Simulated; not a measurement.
**Effect of Si interstitial (started 1.72 Å from the nearest host atom) on SiC**

Start from a 24-atom supercell of SiC in the wurtzite structure (space group P6_3mc, No. 186; a = 3.076 Å, c = 5.048 Å) at its relaxed geometry.

Now apply this change: one Si atom is added in an open site, starting 1.72 Å from the nearest host atom, atoms relaxed at fixed cell.

The values are results of DFT with PBEsol, PAW potentials and a 420 eV plane-wave cutoff, spin-orbit coupling left out, not measurements. Γ-centred 4×4×5 mesh, Fermi–Dirac width 0.01 eV.

- Pressure: 13.8 GPa (base 0.0 GPa)
- Gap of the supercell: zero (base 2.12 eV)
- Total moment of the cell: 0.0 μB
- Largest displacement of a host atom from its site in the perfect cell: 0.65 Å
- Final site of the added atom: 3 C at 1.83–2.00 Å and 6 Si at 2.21–2.57 Å

The magnetic state is the one reached from the starting moments; the real material's order can differ, and small cells can't hold many antiferromagnetic ones. The cell is small, so the values are those of an ordered compound at a high defect concentration; dilute-limit values will differ. A case with no gap was solved on a k-mesh chosen for an insulator, which is coarse for it. The cell with the added atom has no symmetry (P1) at the start or the end of the relaxation; other starting sites may relax to a different structure. Seeded moments were not kept for Si interstitial (started 1.72 Å from the nearest host atom). The defect cell is spin-polarised and ends with 0.0 μB.
